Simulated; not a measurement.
Base system: Cd3As2 (space group Pn-3m, No. 224; a = 6.3331 Å; a cubic cell from a computed database, not the tetragonal structure that Cd3As2 has at room temperature).

All numbers come from DFT with PBEsol, PAW potentials and a 420 eV plane-wave cutoff, no spin-orbit coupling.

Before the change:

```
Property            Value
---------------  --------
Volume per atom  25.40 Å³
Band gap             zero
```

Modification: a hydrostatic pressure of 0.7 GPa.

**Question.** What happens to the volume per atom and band gap?

**Answer.** The volume per atom decreases by 0.31 Å³ to 25.09 Å³; the band gap stays zero.

Load acts through the strain it causes; cell and atoms are relaxed under it. Whether these cells are dynamically stable was not tested. All final runs are without spin polarisation. In this cubic cell the filled and empty bands overlap by about 0.24 eV, which PBEsol may overstate; tetragonal Cd3As2 is a known Dirac semimetal.
